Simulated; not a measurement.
```xyz
18
Lattice="4.3699 0.0000 0.0000 -2.1850 3.7845 0.0000 0.0000 0.0000 30.9031" Properties=species:S:1:pos:R:3 pbc="T T T"
Zn     0.0000     0.0000    -0.1502
Te     0.0000     0.0000     2.5205
Zn     0.0000     2.5230     3.4003
Te     0.0000     2.5230     6.0721
Zn     2.1850     1.2615     6.9648
Te     2.1850     1.2615     9.6355
Zn     0.0000     0.0000    10.5243
Te     0.0000     0.0000    13.1863
Cd     0.0000     2.5230    14.3741
S      0.0000     2.5230    16.9240
Cd     2.1850     1.2615    17.6685
S      2.1850     1.2615    20.2371
Cd     0.0000     0.0000    20.9800
S      0.0000     0.0000    23.5485
Cd     0.0000     2.5230    24.2893
S      0.0000     2.5230    26.8588
Cd     2.1850     1.2615    27.6016
S      2.1850     1.2615    30.1785
```

Level of theory: PBE (plane waves to 420 eV, PAW). Scalar-relativistic, without spin–orbit coupling; with elements this heavy it can move edges by tenths of an eV. Its k-point mesh 6×6×1, Fermi–Dirac width 0.01 eV.

Problem. This cell holds two materials in layers. Name them, and give its gap.

Solution. A (111) superlattice of 4 double layers of ZnTe and 5 of CdS (both in the zinc blende type), in-plane lattice that of ZnTe; the cell holds Zn4Te4Cd5S5 (CdS held in this type, which need not be the stable form).
| Property | Result |
|---|---|
| strain of bulk CdS held on this lattice, in plane and along the normal | +4.27 %, then -3.31 % |
| PBE gap of the superlattice over the mesh and listed points off it | 0.09 eV |
